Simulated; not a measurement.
AlAs (Imm2), PBEsol with spin-orbit coupling, rigid bands: Condition of this run: uniaxial stress along [110] of 2 GPa (compression positive) (the target of the relaxation). band gap 1.12 eV, N_c = 1.18e19 cm⁻³ and N_v = 9.46e18 cm⁻³ at 300 K, conductivity masses along x (a = (-0.03, 2.81, 2.86) Å; b = (2.81, -0.03, 2.86) Å; c = (2.79, 2.79, 0.00) Å) of 0.377 mₑ (electrons) and 0.329 mₑ (holes). Take k_BT = 0.02585 eV.

Task: What thermal injection velocity √(2k_BT/πm) limits a ballistic channel along the direction named?

Result: 8.76e6 cm/s for electrons and 9.38e6 cm/s for holes, a ratio of √(m_h/m_e) = 0.934, for dilute carriers.

Task: What built-in voltage has an abrupt junction with N_A = 1e17 and N_D = 1e18 cm⁻³, all dopants ionised?

Result: V_bi = E_g/e − (k_BT/e) ln(N_c N_v/(N_A N_D)) = 1.12 − 0.02585 × 7.02 = 0.94 V. It follows the computed gap one for one.

Task: Find the intrinsic carrier density and the intrinsic Fermi level.

Result: n_i = √(N_c N_v) exp(−E_g/2k_BT) = 1.06e19 × exp(−21.66) = 4.1e9 cm⁻³. The level lies (k_BT/2) ln(N_v/N_c) = -3 meV from mid-gap (positive towards the conduction band). Each 0.1 eV added to the gap lowers n_i by a factor of 6.9.

Rigid, parabolic bands with the computed gap; masses take one relaxation time for all states.
